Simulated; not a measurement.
The parent structure is PbF2 in the fluorite structure (space group Fm-3m, No. 225; a = 6.0007 Å). Axes: x, y, z lie along the cube axes.

Calculations: Kohn–Sham DFT with the PBE functional, run with PAW and 420 eV plane waves, no spin-orbit coupling.

Base values:

The valley order is X along ⟨100⟩ 4.42 eV; L along ⟨111⟩ 5.03 eV; a point along ⟨110⟩, about 0.6 Å⁻¹ from Γ 5.40 eV and the shortest interatomic distance comes out as 4.910 bohr. The pressure is 0.00 GPa.

Modification: uniaxial strain ε_xx = +1.40 %, all other strain components held at zero, atoms relaxed at fixed cell.

Problem. What does the calculation give for the valley order, shortest interatomic distance and pressure after the change?

Solution. The valley order (the lowest conduction-band minima on the path, energy above the VBM, named in the base's zone) becomes X along [010] 4.39 eV; X along [100] 4.43 eV; L along [111] 5.01 eV; a point along [011], about 0.6 Å⁻¹ from Γ 5.33 eV (base: X along ⟨100⟩ 4.42 eV; L along ⟨111⟩ 5.03 eV; a point along ⟨110⟩, about 0.6 Å⁻¹ from Γ 5.40 eV); the shortest interatomic distance rises by 0.023 bohr to 4.933 bohr; the pressure (mean of the normal stresses, compression positive) goes from zero to -0.90 GPa.

Spin-orbit coupling, missing from the scalar runs, can matter with Pb. The levels and masses belong to the bands next to the band gap. Stability against distortions was not tested.
